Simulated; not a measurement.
## TaN (model structure, from the NbAs type, I4₁md, No. 109)

These are PBE (plane waves, PAW) values and carry that method's errors.

Numerical settings: plane-wave cutoff 520 eV, 18×18×18 k mesh, Fermi–Dirac smearing 0.01 eV, scalar-relativistic PAW data made under PBE.

Cell (relaxed at this level):

```
CELL_PARAMETERS angstrom
     -1.45744     1.45744     5.14411
      1.45744    -1.45744     5.14411
      1.45744     1.45744    -5.14411
ATOMIC_POSITIONS crystal
  Ta 0.49875 0.49875 0.00000
  Ta 0.24875 0.74875 0.50000
  N  0.91725 0.91725 0.00000
  N  0.66725 0.16725 0.50000
```

```yaml
band_gap: 0.63 eV (on the SCF k mesh)
"Γ–Γ gap": 4.77 eV
bulk_modulus: 336 GPa
```

Note: the bulk modulus is −V dP/dV from two relaxed cells at ±2 % in volume; the cell keeps the symmetry of its start, so it can be a saddle point.

Spin–orbit coupling is not included.

Static lattice: no zero-point or thermal effects.

Cost on a shared machine: roughly 4 core-minutes.

A model structure was made by putting elements into a prototype or built by hand; it is no filed structure, need not be a known phase, and can be a saddle point held by its symmetry.

The program is a first-principles code.
